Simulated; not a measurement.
This concerns the reaction energy. Reaction: 2 SnO (P4/nmm) → SnO2 (rutile) + Sn (grey tin). The sign is products less reactants.

SnO2 (rutile, P4₂/mnm), 6 atoms in the cell. Conventional cell: a = b = 4.793 Å, c = 3.230 Å, α = β = γ = 90.00°.

Sn (grey tin, Fd-3m), 2 atoms in the cell. Conventional cell: a = b = c = 6.5760 Å, α = β = γ = 90.00°.

SnO (P4/nmm), 4 atoms in the cell; metallic (partly filled levels) with PBE. Conventional cell: a = 3.836 Å, b = 3.836 Å, c = 4.758 Å, α = 90.00°, β = 90.00°, γ = 90.00°.

Setting: static, neutral cells (PAW) whose structures rest at the PBE+D3(BJ) level. The program runs with its PAW set soft_1. Other levels take these structures. The lattices are those relaxed with PBE+D3(BJ), so at other levels the solids can be strained, which adds to the spread. A dispersion term (D3(BJ), or D4 for r2SCAN) was computed beside these levels and is taken off wherever the name lacks it. Spin-orbit coupling is left out.

Levels: PBE, PBE+D3(BJ), PBEsol, RPBE, r2SCAN, r2SCAN+D4.

At which levels does the right-hand side lie lower?

uphill: PBE (0.19), PBE+D3(BJ) (0.19), PBEsol (0.13), RPBE (0.17); downhill: r2SCAN (-0.18), r2SCAN+D4 (-0.19) (values in eV; within 0.05 eV of zero counts as too close to call). The levels span 0.38 eV, from r2SCAN+D4 (-0.19) to PBE (0.19). They disagree on the sign.
